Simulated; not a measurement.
DFT, LDA, plane waves, the program's default PAW files: TlS, long cell, atoms displaced (from the phase in space group 221, mp-10632) (S16Tl16), 32 atoms. Basis and mesh were picked for this test and aren't claimed converged.

```
Property                                                   Value
------------------------------  --------------------------------
cell                            3.60, 3.60, 57.53 Å; 90, 90, 90°
distance to the nearest atom                      3.00 to 3.10 Å
task                                                single point
k mesh                                                     4×4×1
hamiltonian.xc                                               lda
kind of files                                                paw
scf.occupations.method                               fermi_dirac
scf.occupations.width                                    0.05 eV
output.forces                                               true
binding of workers (--pin)                                   off
k-point pools (--kpoint-pools)                                 1
memory maximum (--max-ram)                                  8GiB
accuracy                                        medium (default)
basis.precision                                   auto (default)
basis.xc_grid                                        1 (default)
scf.eigensolver.kind                              auto (default)
scf.convergence.dr2_threshold              7.43787e-07 (default)
scf.lower_state_search                           light (default)
k-points after symmetry                                       10
bands at the start                                           184
electrons                                                    304
plane waves at Γ                                           14441
cutoff (eV)                                                  420
FFT grid                                               25×25×400
symmetry operations                                            1
```

One run each.

All on 4 threads. Base settings, kept where nothing else is said: scf.mixing.algorithm = auto (default), scf.mixing.preconditioner = auto (default), scf.algorithm = auto (default) (scf.mixing.beta, scf.mixing.ndim, scf.mixing.q_tf not set). The settings tried:…
- scf.mixing.algorithm = broyden, scf.mixing.beta = 0.7
- scf.mixing.preconditioner = kerker_dos
- scf.mixing.algorithm = broyden, scf.mixing.beta = 0.3
- scf.mixing.preconditioner = none
- scf.mixing.algorithm = anderson, scf.mixing.ndim = 4
- scf.mixing.ndim = 16
- scf.mixing.algorithm = broyden, scf.mixing.preconditioner = kerker
- scf.mixing.algorithm = broyden
- scf.mixing.algorithm = broyden, scf.mixing.beta = 0.1
- scf.mixing.preconditioner = kerker
- scf.mixing.algorithm = anderson, scf.mixing.ndim = 16
- scf.mixing.preconditioner = local_kerker
- scf.mixing.algorithm = broyden, scf.mixing.beta = 1
- scf.mixing.algorithm = anderson
- scf.mixing.preconditioner = resta
- scf.mixing.algorithm = msr1
- scf.mixing.algorithm = anderson, scf.mixing.ndim = 1
- scf.mixing.algorithm = broyden, scf.mixing.preconditioner = none
- scf.mixing.ndim = 4
- scf.mixing.preconditioner = ldos
- the base settings
- scf.mixing.algorithm = broyden, scf.mixing.preconditioner = kerker, scf.mixing.q_tf = 1.5 1/Å
- scf.mixing.algorithm = broyden, scf.mixing.preconditioner = kerker, scf.mixing.q_tf = 0.5 1/Å
- scf.algorithm = direct_min

Q: Which settings need the fewest SCF iterations, which the most, and do any fail to converge?

A: Fewest SCF iterations, with those close behind: the base settings (7); scf.mixing.ndim = 4 (7); scf.mixing.ndim = 16 (7); scf.mixing.preconditioner = ldos (8). Most among those that reach the base run's result: scf.mixing.preconditioner = resta (58); scf.mixing.preconditioner = none (58). No count from: scf.mixing.algorithm = broyden, scf.mixing.preconditioner = none (unfinished when stopped at the time that we allowed, after 37 SCF iterations). All the others converged. In the base run the program took: scf.mixing.algorithm MSR1, scf.eigensolver.kind band_cg, --slots 4.

```json
[
 {"setting": "the base settings", "SCF iterations": "7", "applications of H to a band": "23442", "end": "converged"},
 {"setting": "scf.mixing.ndim = 4", "SCF iterations": "7", "applications of H to a band": "23438", "end": "converged"},
 {"setting": "scf.mixing.ndim = 16", "SCF iterations": "7", "applications of H to a band": "23442", "end": "converged"},
 {"setting": "scf.mixing.preconditioner = ldos", "SCF iterations": "8", "applications of H to a band": "32762", "end": "converged"},
 {"setting": "scf.mixing.algorithm = broyden, scf.mixing.beta = 0.3", "SCF iterations": "12", "applications of H to a band": "33049", "end": "converged"},
 {"setting": "scf.mixing.algorithm = anderson, scf.mixing.ndim = 16", "SCF iterations": "12", "applications of H to a band": "28989", "end": "converged"},
 {"setting": "scf.mixing.algorithm = msr1", "SCF iterations": "13", "applications of H to a band": "30701", "end": "converged"},
 {"setting": "scf.mixing.preconditioner = kerker", "SCF iterations": "13", "applications of H to a band": "30701", "end": "converged"},
 {"setting": "scf.mixing.algorithm = broyden", "SCF iterations": "14", "applications of H to a band": "33938", "end": "converged"},
 {"setting": "scf.mixing.algorithm = anderson", "SCF iterations": "14", "applications of H to a band": "32285", "end": "converged"},
 {"setting": "scf.mixing.algorithm = broyden, scf.mixing.preconditioner = kerker", "SCF iterations": "14", "applications of H to a band": "33938", "end": "converged"},
 {"setting": "scf.mixing.algorithm = broyden, scf.mixing.beta = 0.7", "SCF iterations": "14", "applications of H to a band": "34407", "end": "converged"},
 {"setting": "scf.mixing.algorithm = broyden, scf.mixing.beta = 1", "SCF iterations": "14", "applications of H to a band": "34199", "end": "converged"},
 {"setting": "scf.algorithm = direct_min", "SCF iterations": "14", "applications of H to a band": "381706", "end": "converged"},
 {"setting": "scf.mixing.algorithm = broyden, scf.mixing.beta = 0.1", "SCF iterations": "15", "applications of H to a band": "39126", "end": "converged"},
 {"setting": "scf.mixing.algorithm = broyden, scf.mixing.preconditioner = kerker, scf.mixing.q_tf = 1.5 1/Å", "SCF iterations": "15", "applications of H to a band": "36509", "end": "converged"},
 {"setting": "scf.mixing.preconditioner = kerker_dos", "SCF iterations": "16", "applications of H to a band": "39612", "end": "converged"},
 {"setting": "scf.mixing.algorithm = anderson, scf.mixing.ndim = 4", "SCF iterations": "16", "applications of H to a band": "35625", "end": "converged"},
 {"setting": "scf.mixing.algorithm = broyden, scf.mixing.preconditioner = kerker, scf.mixing.q_tf = 0.5 1/Å", "SCF iterations": "36", "applications of H to a band": "70365", "end": "converged"},
 {"setting": "scf.mixing.preconditioner = local_kerker", "SCF iterations": "38", "applications of H to a band": "77667", "end": "converged"},
 {"setting": "scf.mixing.algorithm = anderson, scf.mixing.ndim = 1", "SCF iterations": "50", "applications of H to a band": "522943", "end": "converged"},
 {"setting": "scf.mixing.preconditioner = none", "SCF iterations": "58", "applications of H to a band": "123498", "end": "converged"},
 {"setting": "scf.mixing.preconditioner = resta", "SCF iterations": "58", "applications of H to a band": "123498", "end": "converged"}
]
```

An iteration's cost differs between solvers, so these counts don't give the time.

Keys are those of the program.
